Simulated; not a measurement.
A geometry from early in the relaxation of Ru on the 1x1 (0001) surface of corundum (cut with top plane Al), one in a 1x1 cell, started at the site 'hollow Al-O-O-O over O at depth 2.3 Å #2'.

Host crystal: corundum, with a band gap (PBE, scalar-relativistic without spin-orbit coupling).

```yaml
crystal:
  lattice:
    - [4.80875, 0.00000, 0.00000]
    - [-2.40438, 4.16450, 0.00000]
    - [0.00000, 0.00000, 27.50000]
  atoms:
    - { symbol: Al, position: [0.66667, 0.33333, 0.37743] }
    - { symbol: O, position: [0.65631, 0.68187, 0.38078] }
    - { symbol: O, position: [0.31813, 0.97443, 0.38078] }
    - { symbol: O, position: [0.02557, 0.34369, 0.38078] }
    - { symbol: Al, position: [0.00000, 0.00000, 0.41229] }
    - { symbol: Al, position: [0.33333, 0.66667, 0.42276] }
    - { symbol: O, position: [0.31288, 0.31024, 0.45957] }
    - { symbol: O, position: [0.99736, 0.68712, 0.45957] }
    - { symbol: O, position: [0.68976, 0.00264, 0.45957] }
    - { symbol: Al, position: [0.66667, 0.33333, 0.49258] }
    - { symbol: Al, position: [0.00000, 0.00000, 0.50742] }
    - { symbol: O, position: [0.97691, 0.33070, 0.54043] }
    - { symbol: O, position: [0.66930, 0.64621, 0.54043] }
    - { symbol: O, position: [0.35379, 0.02309, 0.54043] }
    - { symbol: Al, position: [0.33333, 0.66667, 0.57724] }
    - { symbol: Al, position: [0.66667, 0.33333, 0.58771] }
    - { symbol: O, position: [0.64110, 0.98964, 0.61922] }
    - { symbol: O, position: [0.34854, 0.35890, 0.61922] }
    - { symbol: O, position: [0.01036, 0.65146, 0.61922] }
    - { symbol: Al, position: [0.00000, 0.00000, 0.62257] }
    - { symbol: Ru, position: [0.33821, 0.02931, 0.70475] }
```

Set-up: 21 atoms, 6.7 Å thick at the start under the adsorbate (thin: gaps and levels are the slab's own); mesh 6x6x1; 0.01 eV smearing; dipole correction on; one frame; no symmetry held; spin-polarised, no spin-orbit, no U, no dispersion correction.

Q: Which of the free atoms feel forces over three tenths of the largest in PBE, and what are they? Held atoms (counted from 1): 1, 2, 3, 4, 5, 6, 7, 8, 9.

A: 

```
atom  Fx (eV/Å)     Fy     Fz
----  ---------  -----  -----
Al20       0.03  -0.04   1.78
O19        0.37  -0.49  -0.56
O18        0.35   0.52  -0.49
O17       -0.67   0.00  -0.10
```
